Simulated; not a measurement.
Checking a run of the unnamed code on a (100) slab of La2O3 (cut from a parent of space group no. 164; 15 atoms in the cell). The aim is a self-consistent single point with DFT, PBE, plane waves, PAW files.

Cell that was meant: a = 3.8349 Å, b = 5.9628 Å, c = 23.0778 Å, α = 90.00°, β = 90.00°, γ = 90.00°.

Part of the input:

Unnamed-code input:
```yaml
    - [0.000000, 5.962818, 0.000000]
    - [0.000000, 0.000000, 23.077800]
  atoms:
    - { symbol: La, position: [0.319571, 4.494534, 8.134694] }
    - { symbol: La, position: [2.237006, 1.468284, 7.000004] }
    - { symbol: La, position: [2.237006, 4.494534, 11.538900] }
    - { symbol: La, position: [0.319571, 1.468284, 10.404211] }
    - { symbol: La, position: [0.319571, 4.494534, 14.943106] }
    - { symbol: La, position: [2.237006, 1.468284, 13.808302] }
    - { symbol: O, position: [0.319571, 2.111493, 8.134694] }
    - { symbol: O, position: [2.237006, 3.851325, 7.000004] }
    - { symbol: O, position: [2.237006, 0.000000, 9.269498] }
    - { symbol: O, position: [2.237006, 2.111493, 11.538900] }
    - { symbol: O, position: [0.319571, 3.851325, 10.404211] }
    - { symbol: O, position: [0.319571, 0.000000, 12.673589] }
    - { symbol: O, position: [0.319571, 2.111493, 14.943106] }
    - { symbol: O, position: [2.237006, 3.851325, 13.808302] }
    - { symbol: O, position: [2.237006, 0.000000, 16.077796] }
basis:
  ecutwfc: 420.0 eV
kpoints:
```

Output, abridged:

```
WARN dft: RAYON_NUM_THREADS=1 ignored (pool sized by the plan → 1); use --threads N
   [... lines left out ...]
Space group: P1 (ITA 1), of the structure as read, at distance tolerance 8.1e-5 Å
k-points: 8 of 15 (time reversal used)
Initial density: superposition of atomic densities (chi_scale 0.1, normalization cell), built separately for each of the 4 bonded fragments …
Initial wavefunctions: pseudopotential atomic-orbital guess
Eigensolver: davidson
Functional: x = pbe(κ = 0.804, μ = 0.2195149727645171), c = pbe(β = 0.06672455060314922)
SCF iter   1: F=—  HF=-42964.546953 eV  |F-HF|=—  |Δ(HF+E_count)|=         —  Δρ=7.91e-1  dr2=1.32e4  ethr=3.10e-3  ⟨swp⟩=13.4  Hψ=4609  notcnv=0
all-band conjugate gradients solve this SCF's bands
preconditioner: auto → LDOS
SCF iter   2: F=—  HF=-77844.155338 eV  |F-HF|=—  |Δ(HF+E_count)|=    3.49e4  Δρ=1.22e0  dr2=1.31e5  ethr=3.10e-3  ⟨swp⟩=46.0  Hψ=42832  notcnv=477  defer=86  recentre
   [... lines left out ...]
SCF iter  35: F=—  HF=-42489.082148 eV  |F-HF|=—  |Δ(HF+E_count)|=   1.09e-7  Δρ=8.46e-6  dr2=3.70e-7  ethr=1.02e-9  ⟨swp⟩=2.5  Hψ=1034  notcnv=0
SCF iter  36: F=—  HF=-42489.082148 eV  |F-HF|=—  |Δ(HF+E_count)|=   8.40e-9  Δρ=3.15e-6  dr2=1.00e-7  ethr=3.08e-10  ⟨swp⟩=2.0  Hψ=1041  notcnv=0
SCF iter  37: F=-42489.082148 eV  HF=-42489.082148 eV  |F-HF|=1.49e-8  |Δ(HF+E_count)|=   7.58e-9  Δρ=1.71e-6  dr2=1.86e-8  ethr=8.33e-11  ⟨swp⟩=22.0  Hψ=7170  notcnv=0
SCF 1 converged in 37 iterations: F = -42489.082148 eV  dr2 = 1.86e-8
Free energy (F): -42489.082148 eV
Internal energy: -42487.557381 eV  (E = F + TS)
E sigma→0 (E₀):  -42488.319765 eV
Entropy (-TS):   -1.524766 eV (-101.651 meV/atom)
Fermi energy:    2.414977 eV
--- Forces (eV/Å), atoms counted from 1 ---
  atom   1  La     0.10451703    -1.08418138     1.12977937
  atom   2  La   -75.78201196   -37.08907887   311.37644987
  atom   3  La    -0.01793819    -3.32570523     1.06169613
  atom   4  La     0.01851443     3.25559935    -1.07987967
  atom   5  La    75.76697740    36.83454163  -311.18016346
  atom   6  La    -0.22296414     3.44358399    -1.59441649
  atom   7  O     -0.06322292     1.15486815    -0.69586062
   [... lines left out ...]
  atom  15  O      0.13893441     1.02551258     1.98435309
--- Stress (GPa, compression-positive) ---
        8.239165       3.554010     -29.754669
        3.554010     -19.778494     -13.581745
      -29.754669     -13.581745     125.930567
  P = ⅓ Tr σ = 38.1304 GPa (381.304 kbar)
  The stress holds the Pulay correction. Without it, at fixed plane waves, as pw.x and ABINIT print it: P = 37.8978 GPa
```

**Question.** Can these results be used? Check the input.

**Answer.** The run is not sound. The fault is fractional and Cartesian coordinates mixed up. The same three numbers mean different points as fractional and as Cartesian coordinates. To fix it, make label and numbers agree, by changing either. The run converged in 37 iterations without an error; against the sound input the free energy goes up by 9.45 eV/atom and the largest force goes from 2.650 to 322.6 eV/Å.

On the sound input: the starting cell comes from a database of computed structures (which also holds hypothetical and non-ambient phases and stackings), without a prior relaxation at this level. The slab is cut from that crystal, and its faces are unrelaxed. Its lattice was rescaled in the plane by a random factor within 2.5 % of one. Spin polarisation is off, though cut faces can carry moments; the slab shows no gap. The two faces of this cut differ, and no dipole correction was used. Forces in this geometry exceed 1 eV/Å. Without a gap this mesh is coarse (it stands for a supercell whose shortest in-plane vector is 18 Å).
